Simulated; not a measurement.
AgI: pressure series

Take AgI in the rock salt structure (space group Fm-3m, No. 225; a = 5.9850 Å; a model cell, its experimental status unchecked) as the base.

Cell and atoms are relaxed at each pressure.

The values are results of PBEsol (PAW, no SOC), not measurements.

Two rows of this table had their results exchanged by mistake.

```csv
pressure,volume per atom (Å³),shortest distance (Å),band gap
pressure −2 GPa,22.13,2.807,zero
pressure −1 GPa,27.42,3.016,0.45 eV
pressure 0.9 GPa,26.32,2.975,0.33 eV
pressure 2.1 GPa,25.74,2.953,0.26 eV
pressure 4.5 GPa,24.79,2.916,0.15 eV
pressure 9 GPa,23.43,2.862,zero
pressure 15 GPa,28.14,3.042,0.52 eV
pressure 22.5 GPa,20.92,2.755,zero
pressure 30 GPa,19.99,2.714,zero
```

### Question
Which two?

### Answer
The rows for pressure −2 GPa and pressure 15 GPa: the volume has to fall steadily with pressure, so 28.14 Å³ belongs to pressure −2 GPa and 22.13 Å³ to pressure 15 GPa.

A case with no gap was solved on a k-mesh chosen for an insulator, which is coarse for it. Spin-orbit coupling, missing from the scalar runs, can matter with I. Load acts through the strain it causes; cell and atoms are relaxed under it. No phonon test of stability was made. No other phases were tried under pressure. The final runs are not spin-polarised. This is not the structure that AgI has at room temperature and ambient pressure. The zero or small gap of AgI under pressure 2.1 GPa, AgI under pressure 4.5 GPa, AgI under pressure 9 GPa and AgI under pressure 15 GPa can change with the level of theory.
